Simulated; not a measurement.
**CdF2, pressure series**

Start from CdF₂ in the fluorite structure (space group Fm-3m, No. 225; a = 5.3840 Å).

Cell and atoms are relaxed at each pressure.

Method: Kohn–Sham DFT with the PBEsol functional, run with PAW and 420 eV plane waves, without spin-orbit coupling.

| P (GPa) | V (Å³/atom) |
|---|---|
| -1.99 | 13.259 |
| -0.99 | 13.128 |
| 0.90 | 12.900 |
| 2.09 | 12.766 |
| 4.49 | 12.522 |
| 9.00 | 12.124 |
| 14.99 | 11.687 |
| 22.49 | 11.240 |
| 29.99 | 10.870 |

### Question
Fit a third-order Birch–Murnaghan equation of state.

### Answer
Least squares on P(V) = (3B₀/2)[(V₀/V)^(7/3) − (V₀/V)^(5/3)]·[1 + (3/4)(B₀′ − 4)((V₀/V)^(2/3) − 1)] gives V₀ = 13.01 Å³/atom, B₀ = 108 GPa and B₀′ = 4.8.

Between the base and pressure 9 GPa the gap moves from 2.94 eV to 3.19 eV, a mean slope of 27 meV/GPa.

Load acts through the strain it causes; cell and atoms are relaxed under it. Stability against distortions was not tested. Competing high-pressure phases were not computed.
